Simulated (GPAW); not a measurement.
A self-consistent single point of Be (P1, 4 atoms in the cell) with GPAW

Computed with PBE, GPAW PAW datasets PBE (gpaw-data 1.0.1) (plane waves; GPAW).

This input was run:

```python
from ase import Atoms
from ase.units import GPa
from gpaw import GPAW

atoms = Atoms(['Be', 'Be', 'Be', 'Be'],
              cell=[[2.270015, 0.000000, 0.000000],
                    [-1.135007, 1.965890, 0.000000],
                    [0.000000, 0.000000, 7.303787]],
              positions=[[0.000253, -0.005982, -0.012855],
                         [0.010323, 0.027560, 3.652609],
                         [0.001149, 1.299780, 1.875737],
                         [1.123285, 0.644533, 5.440197]],
              pbc=True)

calc = GPAW(mode={'name': 'pw', 'ecut': 800},
            xc='PBE',
            kpts=(11, 11, 3),
            occupations={'name': 'methfessel-paxton', 'width': 0.136, 'order': 1},
            nbands=-10,
            convergence={'density': 1e-05},
            symmetry={'symmorphic': False, 'tolerance': 0.0005},
            maxiter=100)

atoms.calc = calc

energy = atoms.get_potential_energy()
print('Energy (eV):', round(energy, 6))
forces = atoms.get_forces()
print('Forces (eV/Ang):')
print(forces.round(5))
stress = atoms.get_stress()
print('Stress (GPa, Voigt):', (stress / GPa).round(4))
```

Log, with long lists cut:

```
Input parameters:
  convergence: {density: 1e-05}
  kpts: [11 11  3]
  maxiter: 100
  mode: {ecut: 800,
         name: pw}
  nbands: -10
  occupations: {name: methfessel-paxton,
                order: 1,
                width: 0.136}
  symmetry: {symmorphic: False,
             tolerance: 0.0005}
  xc: PBE

species:
  Be:
    name: Beryllium
    Z: 4.0
    valence: 2
    core: 2
    charge: 0.0
    file: Be.PBE.gz

    # Using partial waves for Be as LCAO basis

Reference energy: -1592.739894  # eV

Spin-paired calculation

Convergence criteria:
 Maximum [total energy] change in last 3 cyles: 0.0005 eV / valence electron
 Maximum integral of absolute [dens]ity change: 1e-05 electrons / valence electron
 Maximum integral of absolute [eigenst]ate change: 4e-08 eV^2 / valence electron
 Maximum number of scf [iter]ations: 100

Symmetries present (total): 1
Symmetries with fractional translations: 0
363 k-points: 11 x 11 x 3 Monkhorst-Pack grid
182 k-points in the irreducible part of the Brillouin zone
       k-points in crystal coordinates                weights
   0:     0.00000000    0.00000000    0.00000000          1/363
   1:     0.00000000    0.00000000    0.33333333          2/363
   2:     0.00000000    0.09090909   -0.33333333          2/363
   [... 7 lines left out ...]
          ...
 181:     0.45454545    0.45454545    0.33333333          2/363

Wave functions: Plane wave expansion
  Cutoff energy: 800.000 eV
  Number of coefficients (min, max): 1653, 1691
  Pulay-stress correction: 0.000000 eV/Ang^3 (de/decut=0.000000)

Occupation numbers: Methfessel-Paxton:
  width: 0.1360  # eV
  order: 1

Eigensolver

Densities:
  Coarse grid: 15*15*48 grid
  Fine grid: 30*30*96 grid
  Total Charge: 0.000000

Density mixing:
  Method: separate
  Backend: pulay
  Linear mixing parameter: 0.05
  old densities: 5
  Damping of long wavelength oscillations: 50

Hamiltonian:
  XC and Coulomb potentials evaluated on a 30*30*96 grid
  External potential:
    NoExternalPotential

XC parameters: PBE with 2 nearest neighbor stencil

Number of atoms: 4
Number of atomic orbitals: 16
Number of bands in calculation: 14
Number of valence electrons: 8
Bands to converge: occupied

Density initialized from atomic densities
  14 bands from LCAO basis set

Atomic positions and initial magnetic moments

Positions:
   0 Be     0.000253   -0.005982   -0.012855    ( 0.0000,  0.0000,  0.0000)
   1 Be     0.010323    0.027560    3.652609    ( 0.0000,  0.0000,  0.0000)
   2 Be     0.001149    1.299780    1.875737    ( 0.0000,  0.0000,  0.0000)
   3 Be     1.123285    0.644533    5.440197    ( 0.0000,  0.0000,  0.0000)

Unit cell:
           periodic     x           y           z      points  spacing
  1. axis:    yes    2.270015    0.000000    0.000000    15     0.1311
  2. axis:    yes   -1.135007    1.965890    0.000000    15     0.1311
  3. axis:    yes    0.000000    0.000000    7.303787    48     0.1522

  Lengths:   2.270015   2.270014   7.303787
  Angles:   90.000000  90.000000 119.999997

Effective grid spacing dv^(1/3) = 0.1445

     iter     time        total  log10-change:
                         energy   eigst   dens
iter:   1 --:--:--   -14.619293
iter:   2 --:--:--   -14.621405   -1.58  -1.38
iter:   3 --:--:--   -14.617519c  -2.92  -1.41
iter:   4 --:--:--   -14.622164   -3.37  -1.55
iter:   5 --:--:--   -14.629033   -3.09  -1.72
iter:   6 --:--:--   -14.629125   -4.53  -2.31
iter:   7 --:--:--   -14.629158c  -5.60  -2.61
iter:   8 --:--:--   -14.629122c  -6.03  -2.72
iter:   9 --:--:--   -14.629120c  -7.72c -2.99
iter:  10 --:--:--   -14.629108c  -6.38  -3.05
iter:  11 --:--:--   -14.629107c  -8.95c -3.65
iter:  12 --:--:--   -14.629107c  -7.90c -3.71
iter:  13 --:--:--   -14.629107c  -8.76c -3.90
iter:  14 --:--:--   -14.629107c  -7.75c -3.97
iter:  15 --:--:--   -14.629107c  -9.53c -4.48
iter:  16 --:--:--   -14.629107c -10.20c -4.58
iter:  17 --:--:--   -14.629107c -11.11c -4.67
iter:  18 --:--:--   -14.629107c -10.10c -4.70
iter:  19 --:--:--   -14.629107c -10.96c -5.04c

Converged after 19 iterations.

Dipole moment: (-0.096255, -0.188806, 0.328434) |e|*Ang

Energy contributions relative to reference atoms: (reference = -1592.739894)

Kinetic:        +10.813403
Potential:       -3.991467
External:        +0.000000
XC:             -21.197685
Entropy (-ST):   -0.000470
Local:           -0.253045
SIC:             +0.000000
--------------------------
Free energy:    -14.629264
Extrapolated:   -14.629107

Showing only first 2 kpts
 Kpt  Band  Eigenvalues  Occupancy
  0     2     -1.84548    2.00000
  0     3      2.70846    2.00000
  0     4      7.89322   -0.06995
  0     5     17.01601    0.00000

  1     2     -0.29429    2.00000
  1     3      1.55214    2.00000
  1     4      9.57110   -0.00000
  1     5     13.02733    0.00000

Fermi level: 7.71872

No gap
No difference between direct/indirect transitions
Energy (eV): -14.629107

Forces in eV/Ang:
  0 Be   -0.01579   -0.00914    0.11562
  1 Be   -0.05975   -0.14562    0.03914
  2 Be    0.01524    0.08036   -0.41827
  3 Be    0.06030    0.07440    0.26350

Stress tensor:
     0.007882    -0.000862    -0.000340
    -0.000862     0.007874     0.000328
    -0.000340     0.000328     0.022621
Stress (GPa, Voigt): [ 1.2628  1.2615  3.6243  0.0526 -0.0545 -0.1381]
```

The run converged in 19 iterations. GPAW prints stress with tension positive.

The starting cell was generated: these elements placed on a structure prototype, without a prior relaxation; it need not be a known phase or ordering of this composition. Its atoms were displaced at random from the sites of space group no. 194.

Cost on one core of a shared machine: roughly 90 s.
